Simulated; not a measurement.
A user runs the unnamed code on CdI₂ (P-3m1, 3 atoms in the cell) and asks whether the run is sound. The aim is a self-consistent single point with DFT, PBEsol, plane waves, PAW files made with PBE.

Cell that was meant: a = 4.3459 Å, b = 4.3459 Å, c = 7.3971 Å, α = 90.00°, β = 90.00°, γ = 120.00°.

Part of the input:

Unnamed-code input:
```yaml
  pseudopotentials: { paw: { folder: ./paw }, kind: paw }
scf:
  occupations: { method: fixed }
  convergence: { dr2_threshold: 1.0e-01 eV }
output:
  forces: true
  eigenvalues: true
```

Output (repeated stretches shortened):

```
   [... lines left out ...]
PAW frozen core: I, regenerated for the run's functional, and the local potential with it
Initial density: superposition of atomic densities (chi_scale 0.1, normalization cell, long waves kept (reshape's long-wave potential 0.27 eV rms))
Initial wavefunctions: pseudopotential atomic-orbital guess
Eigensolver: davidson
Functional: x = pbesol(κ = 0.804, μ = 0.12345679012345678), c = pbesol(β = 0.046)
SCF iter   1: F=—  HF=-23053.224573 eV  |F-HF|=—  |Δ(HF+E_count)|=         —  Δρ=5.80e-2  dr2=9.31e0  ethr=3.10e-3  ⟨swp⟩=5.0  Hψ=3300  notcnv=0  defer=87
all-band conjugate gradients solve this SCF's bands
preconditioner: auto → Resta (q_TF=auto, 2.385 Å⁻¹)
SCF iter   2: F=—  HF=-23050.529067 eV  |F-HF|=—  |Δ(HF+E_count)|=    2.70e0  Δρ=1.15e-2  dr2=1.56e-1  ethr=3.10e-3  ⟨swp⟩=3.6  Hψ=2165  notcnv=0  defer=107
SCF iter   3: F=-23050.505270 eV  HF=-23050.500528 eV  |F-HF|=4.74e-3  |Δ(HF+E_count)|=   2.85e-2  Δρ=5.28e-3  dr2=1.76e-2  ethr=1.85e-4  ⟨swp⟩=12.5  Hψ=7714  notcnv=0
solved again in the potential of the output density, the published upper band edge moves by more than its bar of 0.0100 eV — the edges read 4.602 and 6.811 eV …
SCF 1 converged in 3 iterations: F = -23050.505270 eV  dr2 = 1.76e-2
Stability not checked: this state was not tested for a lower state beside it, because too few of the mixer's solves of this state at the end of the SCF gave a …
Free energy (F): -23050.505270 eV
Internal energy: -23050.505270 eV  (E = F + TS)
E sigma→0 (E₀):  -23050.505270 eV
Fermi energy:    4.601977 eV
--- Forces (eV/Å), atoms counted from 1 ---
  atom   1  Cd     0.00000000     0.00000000     0.00000000
  atom   2  I      0.00000000     0.00000000    -0.40346590
  atom   3  I     -0.00000000    -0.00000000     0.40346590
--- Stress (GPa, compression-positive) ---
       -2.286076      -0.000000       0.000000
       -0.000000      -2.286076       0.000000
        0.000000       0.000000      -2.055832
  P = ⅓ Tr σ = -2.2093 GPa (-22.093 kbar)
  The stress holds the Pulay correction. Without it, at fixed plane waves, as pw.x and ABINIT print it: P = -2.2281 GPa
```

**Question.** Is anything amiss in this input, and did it matter?

**Answer.** The results are close to the sound ones and would serve for rough work. The doubtful point is a convergence threshold that is too loose. A loop that stops early leaves an energy error of second order in the density error, but errors of first order in forces and stress. The run converged in 3 iterations without an error; against the sound input the free energy goes up by 1.8 meV/atom, the pressure moves little (-2.24 to -2.21 GPa), the largest force hardly changes (0.398 to 0.403 eV/Å) and the gap on the mesh goes from 2.257 to 2.209 eV.

The sound input it was made from differs as follows (other fixes are possible):
```diff
-  convergence: { dr2_threshold: 1.0e-01 eV }
```

With that input, the run converged in 8 iterations: free energy E − TS (on the zero of these files) -23050.5106 eV; top of the valence band (on the code's own zero) 4.62 eV; gap on the k-point mesh 2.26 eV; pressure -2.24 GPa; largest force (vector length) 0.398 eV/Å (DFT, PBEsol, plane waves, PAW files made with PBE).

On the sound input: the starting cell comes from a database of computed structures (which also holds hypothetical and non-ambient phases and stackings), without a prior relaxation at this level. Its lattice was rescaled by a random factor within 2.5 % of one. Spin-orbit coupling is off. The unnamed code's pressure includes its estimate of the finite-basis (Pulay) stress.
